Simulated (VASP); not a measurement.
# GaSb: transverse stress against strain

GaSb (zinc blende, F-43m, 28.754 Å³/atom and stress up to 0.22 GPa in the relaxed cell, cube axes along x, y and z) under an equal strain ε along x and y, with z held. r2SCAN in VASP (plane waves, PAW), 480 eV, 10×10×10 Γ-centred mesh, Gaussian smearing 0.05 eV; ions are relaxed, or left where forces stay under 0.02 eV/Å, within the symmetry of each cell. Stress is positive for a compressed cell.

Here s stands for strain and y for stress zz.

```csv
strain (%),stress zz (GPa)
-1.50,1.47
-1.00,1.03
-0.50,0.62
0.00,0.22
0.50,-0.15
1.00,-0.50
1.50,-0.83
3.00,?
```

The 7 complete rows are fitted with a straight line, y against s. Means: s 0, y 0.266. About the means, the sum of products is -5.3650 and the sum of squares of s is 7.0000; the slope is their ratio. Least squares gives y = 0.266 - 0.7664·s. Residuals (row less fit): 0.054, -0.002, -0.029, -0.046, -0.033, 0.000, 0.054; standard error 0.044 (degrees of freedom: 5). The slope gives the elastic constant 2C12 = 77 ± 2 GPa (± standard error of the fit, which holds the terms cut off).

Task: What does the fit predict for y at s = 3.00, and how far is the calculated value from it?

Result: y = 0.266 - 0.7664 × 3.0 = -2.033 GPa. The calculation gives -1.68 GPa, 0.353 GPa above the prediction (11.2 % of the range of y in the table). The row lies outside the fitted rows, so this is an extrapolation. From the scatter of the fitted rows alone, a prediction at this place has a standard error of 0.069 GPa, so the miss is 5.1 times that.

A polynomial of degree 2 through the 12 other runs of the series gives -1.66 there, so most of the miss is curvature that the fit leaves out. Spin-orbit coupling is left out, which can shift these values for the heavy elements here. Rows are the converged runs of the series near zero and its far end, less any whose ions stayed unrelaxed beside relaxed ones; series whose fitted rows scatter by over a few per cent of the range, as at a crossing or softening among them, aren't shown in this form. Most that stay on the fit to the last digits aren't either.
